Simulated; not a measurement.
## Pulling apart wurtzite CdS on a (11-20) plane

A periodic column of 24 atoms of wurtzite CdS on a (11-20) plane, 12.6 Å high with a cross-section of 49.63 Å², is opened rigidly by δ between two planes (CdS and CdS) that lie 2.10 Å apart in the crystal; no atom relaxes. E is the energy per area over the closed crystal. It reaches 1.15 J/m² at δ = 3.5 Å and 1.165 J/m² at 7 Å, which is taken as W, the work of separation into unrelaxed faces. Rose's binding relation, made for metals, has E = W·[1 - (1 + t)·exp(-t)] with t = δ/λ, so each row gives a t, and t should be a line through zero in δ. At large t a small error in W moves t much: 1 % in W is about 0.05 at t = 3. All values below come from PBE (plane waves to 420 eV, PAW). All rows share a 4×4×3 k mesh and Fermi-Dirac smearing of 0.05 eV (energies taken to zero smearing), without spin polarisation or spin-orbit coupling.

```
δ (Å)     t  E (J/m²)
-----  ----  --------
0.30   0.57     0.130
0.45   0.86     0.248
0.60   1.15     0.374
0.80   1.55     0.536
1.00   1.95     0.677
1.70      ?         ?
```

Taking a straight line for t over the 5 complete rows: With u = δ - 0.63, the rows have u = -0.33000, -0.18000, -0.03000, 0.17000, 0.37000. Means: u 0, t 1.216. About the means, the sum of products is 0.60760 and the sum of squares of u is 0.30800; the slope is their ratio. Least squares gives t = 1.216 + 1.973·u. Residuals (row less fit): 0.005, -0.001, -0.007, -0.001, 0.004; standard error 0.006 (degrees of freedom: 3). The slope gives λ = 0.51 Å, and the line's value at δ = 0 is -0.03, where the relation has zero. The relation's largest opening stress is W/(e·λ) = 1.165/(2.718 × 0.51) × 10 = 8 GPa; the steepest step between computed openings has 8 GPa.

Estimate the missing t (δ = 1.70); what did the run itself give?

u = 1.07000, so t = 1.216 + 1.973 × 1.07000 = 3.327. The calculation gives 3.33, which the fit meets to the printed digits. The row lies outside the fitted rows, so this is an extrapolation.

 Openings of 0.15, 1.3, 2.2 and 2.8 Å were run too and aren't shown. Only series are tabulated where E rises all the way to W of 0.6 J/m² or more and the shown t lie near a line through zero, so the table doesn't show how often the relation holds.

In energy, the predicted t means E = 1.165 × [1 - (1 + 3.33)·exp(-3.33)] = 0.98 J/m², against 0.98 J/m² from the run.

Each row is one calculation, so residuals can be the form's limits or numerical noise.
